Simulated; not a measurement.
The complex Cu vacancy + Ni on the Cu site in fcc Cu (the Cu site; Cu 2.57 Å away) and its isolated parts, neutral cells.

These are PBE, PAW (plane waves to 420 eV) values and carry that method's errors. Details: 32-site cell; 6×6×6 shifted k-points; no Hubbard U; energies good to tenths of an eV; the relaxation kept the symmetry of the starting site.

```
defect                          charge  E_f, elements as references (eV)
------------------------------  ------  --------------------------------
Cu vacancy                           0                              1.11
Ni on the Cu site                    0                              0.04
Cu vacancy + Ni on the Cu site       0                              1.20
```

Binding energy, the parts less the complex: 1.11 + 0.04 − (1.20) = -0.05 eV, within the error of this cell, so no clear binding.
